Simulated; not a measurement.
1T (CdI2-type) NiTe₂ (model structure): properties by level of theory

| level (code) | equilibrium lattice constant a (Å) | c axis length (Å) |
|---|---|---|
| LDA | 3.794 | 5.126 |
| rVV10 | 3.923 | 5.415 |
| r²SCAN | 3.859 | 5.435 |
| r²SCAN-D4 | 3.848 | 5.317 |
| r²SCAN+rVV10 | 3.845 | 5.304 |

The program's density-functional and Hartree–Fock values are scalar-relativistic unless marked +SOC, with PAW data made under PBE.

The computed numbers hold no vibrational or temperature effects.

A model structure was made by putting elements into a prototype or built by hand; it is no filed structure, need not be a known phase, and can be a saddle point held by its symmetry.

The program is a code for electronic structure.
